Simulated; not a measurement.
Consider interstitial H in germanium, charge state -1. These are PBE, PAW (plane waves to 420 eV) values and carry that method's errors.

64-site cell at the relaxed PBE lattice, one k-point at (0.250, 0.250, 0.250), smearing 0.05 eV, spin-restricted, no finite-size correction. No zero-point or tunnelling terms. PBE gaps are too small, and in this host the defect's levels may merge with the bands. The charge state is imposed; whether it is stable for some Fermi level was not computed. Sites that were not tried may lie lower.

The step: several atoms move together, H the farthest; the atom moves 2.21 Å along (-0.10, -0.35, 0.12) of the unit cell; the moving atom starts with neighbours 2 Ge at 1.68 Å and ends with Ge at 1.68 Å.

**Question.** Predict the migration barrier of this step from PBE, PAW.

**Answer.** 0.61 eV forward and 0.42 eV backward. At the saddle the moving atom has neighbours Ge at 1.83, Ge at 2.07 Å. The saddle point's order was not checked.
